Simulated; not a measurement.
HfC: energy against volume

HfC (rock salt, Fm-3m, 12.223 Å³/atom at rest, cube axes along x, y and z) under an equal strain ε along all three axes. PBEsol in a plane-wave DFT program (PAW, default set), 420 eV, 22×22×22 Γ-centred mesh, Fermi-Dirac smearing 0.10 eV; ions are relaxed within the symmetry of each cell.

Here V stands for volume and E for E less E0.

| volume (Å³/atom) | E less E0 (meV/atom) | pressure (GPa) |
|---|---|---|
| 11.156 | ? | ? |
| 11.504 | 36.10 | 16.95 |
| 11.681 | 20.00 | 12.30 |
| 11.860 | 8.75 | 7.94 |
| 12.041 | 2.14 | 3.85 |
| 12.223 | 0.00 | 0.00 |
| 12.407 | 2.11 | -3.61 |
| 12.593 | 8.31 | -6.99 |
| 12.781 | 18.40 | -10.16 |
| 12.971 | 32.22 | -13.12 |

Problem. Using the third-order Birch-Murnaghan form, a cubic in V^(-2/3), estimate the missing E at V = 11.156 from the other rows, showing the fit.

Solution. With u = V^(-2/3) - 0.189, the rows have u = 0.007231, 0.005244, 0.003284, 0.001352, -0.000542, -0.002410, -0.004252, -0.006068, -0.007859. Least squares gives E = 0.179 + 640.13·u + 599377·u² - 120275·u³. Residuals (row less fit): -0.002, -0.001, 0.009, 0.000, -0.008, -0.009, 0.007, 0.009, -0.006; standard error 0.009 (degrees of freedom: 5). Its minimum lies at u = -0.000534, so V0 = (0.188466)^(-3/2) = 12.22. There d²E/du² = 1199000, so B0 = (4/9) × 12.22^(-7/3) × 1199000 × 0.160218 = 248 GPa (the last factor turns the table's units into GPa). At the withheld row, u = 0.011291, so E = 0.179 + 640.13 × 0.011291 + 599377 × 0.011291² - 120275 × 0.011291³ = 83.646 meV/atom. The calculation gives 83.75 meV/atom, 0.104 meV/atom above the prediction (0.1 % of the range of E in the table). The row lies outside the fitted rows, so this is an extrapolation. From the scatter of the fitted rows alone, a prediction at this place has a standard error of 0.044 meV/atom, so the miss is 2.4 times that. Much of both the scatter and the miss comes from rounding the volumes to three decimals.

In a metal these values are sensitive to mesh and smearing; energies are taken to zero smearing, stresses follow the free energy. Other structures, which can take over under pressure, weren't tried. Rows are the converged runs of the series near zero and its far end; series whose fitted rows scatter by over a few per cent of the range, as at a crossing or softening among them, aren't shown in this form.
